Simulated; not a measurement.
Start of a relaxation of (CdTe)2/(HgSe)4 zinc blende (111) superlattice on CdTe:

```xyz
12
Lattice="4.6810 0.0000 0.0000 -2.3405 4.0539 0.0000 0.0000 0.0000 21.5975" Properties=species:S:1:pos:R:3 pbc="T T T"
Cd     0.0000     0.0000     0.0000
Te     0.0000     0.0000     2.8665
Cd     0.0000     2.7026     3.8221
Te     0.0000     2.7026     6.6886
Hg     2.3405     1.3513     7.6024
Se     2.3405     1.3513    10.2187
Hg     0.0000     0.0000    11.0907
Se     0.0000     0.0000    13.7070
Hg     0.0000     2.7026    14.5791
Se     0.0000     2.7026    17.1954
Hg     2.3405     1.3513    18.0674
Se     2.3405     1.3513    20.6837
```

Method: PBE (plane waves to 420 eV, PAW). No spin–orbit coupling. Its k-point mesh 9×9×2, Fermi–Dirac width 0.01 eV.

Held fixed: cell quantities a, b, angles; free forces relaxed under 0.02 eV/Å.

Question: What does it relax into, and how much energy is released?

Answer: The energy falls by 0.128 eV, and the end has space group P3m1, which the start had and the run cannot lower.

```xyz
12
Lattice="4.6810 0.0000 0.0000 -2.3405 4.0539 0.0000 0.0000 0.0000 21.4892" Properties=species:S:1:pos:R:3 pbc="T T T"
Cd     0.0000     0.0000    -0.0994
Te     0.0000     0.0000     2.7709
Cd     0.0000     2.7026     3.7267
Te     0.0000     2.7026     6.5844
Hg     2.3405     1.3513     7.5573
Se     2.3405     1.3513    10.2638
Hg     0.0000     0.0000    11.0184
Se     0.0000     0.0000    13.7336
Hg     0.0000     2.7026    14.4851
Se     0.0000     2.7026    17.2031
Hg     2.3405     1.3513    17.9587
Se     2.3405     1.3513    20.6847
```
